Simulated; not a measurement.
Al$_{4}$C$_{3}$ (R-3m): band-edge transport data

Given:

```xyz
7
Lattice="1.6771 0.9683 8.3731 -1.6771 0.9683 8.3731 0.0000 -1.9366 8.3731" Properties=species:S:1:pos:R:3 pbc="T T T"
Al     0.0000     0.0000    21.8566
Al     0.0000     0.0000     3.2627
Al     0.0000     0.0000    17.7474
Al     0.0000     0.0000     7.3719
C      0.0000     0.0000    19.6747
C      0.0000     0.0000     5.4447
C      0.0000     0.0000     0.0000
```

Computed with PBE, rigid bands (plane waves, PAW, scalar-relativistic). Condition of this run: functional PBE, cell relaxed with it. Cell: cell and atoms relaxed with PBE.

```json
{
  "band_gap": "1.33 eV",
  "electron conductivity mass (300 K, dilute)": "0.29 (x), 0.29 (y), 0.98 (z) mₑ",
  "hole conductivity mass (300 K, dilute)": "1.37 (x), 1.37 (y), 6.6 (z) mₑ",
  "effective density of states N_c (300 K)": "2.5e19 cm⁻³",
  "effective density of states N_v (300 K)": "2.0e20 cm⁻³",
  "density_of_states_mass_electrons": "0.99 mₑ",
  "density_of_states_mass_holes": "4.0 mₑ",
  "Seebeck coefficient, n-type 1e19 cm⁻³, 300 K": "-305 μV/K",
  "best n-type power factor at 300 K for τ = 10 fs (best axis; densities from 1e16 to 1e21 cm⁻³ tried, whether or not they can be reached)": "29 μW/(cm·K²) at 3e20 cm⁻³",
  "Seebeck coefficient, p-type 1e19 cm⁻³, 300 K": "456 μV/K",
  "best p-type power factor at 300 K for τ = 10 fs (best axis; densities from 1e16 to 1e21 cm⁻³ tried, whether or not they can be reached)": "22 μW/(cm·K²) at 3e20 cm⁻³"
}
```

Rigid bands; masses and Seebeck coefficients take one relaxation time τ for all states and one kind of carrier; polarons and phonon drag are left out. Spin-orbit coupling is left out; where it splits the top of the valence band, N_v and the p-type Seebeck coefficient come out somewhat high without it.

Formula and space group known from diffraction (Crystallography Open Database), not checked to be the room-temperature form: Al4C3 (R-3m).
